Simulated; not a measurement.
# A computed series for hypothetical diamond Cu: thickness series

Consider Cu in the diamond structure (space group Fd-3m, No. 227; a = 5.351 Å; a hypothetical phase, not in the database extracts checked). Axes: x, y, z lie along the cube axes.

Free-standing slabs (2 atom(s) a layer) normal to [110] with 15 Å of vacuum; in-plane cell held at bulk.

Levels (PAW): PBE (420 eV, without spin-orbit coupling); PBEsol (420 eV, no SOC).

The base cell above is that of PBE; each level relaxes its own structures.

```tsv
case	shortest interatomic distance, PBE	shortest interatomic distance, PBEsol
1 layer	2.281 Å	2.247 Å
2 layers	2.317 Å	2.282 Å
3 layers	2.313 Å	2.271 Å
4 layers	2.322 Å	2.277 Å
5 layers	2.318 Å	2.273 Å
6 layers	2.319 Å	2.267 Å
7 layers	2.319 Å	2.263 Å
```

PBE lies above PBEsol in every row, by 0.035 Å to 0.055 Å. They disagree on the order of several pairs, among them 3 layers and 7 layers: PBE gives the longer distance for 7 layers, PBEsol for 3 layers.

Stability against distortions was not tested. The final runs are not spin-polarised.
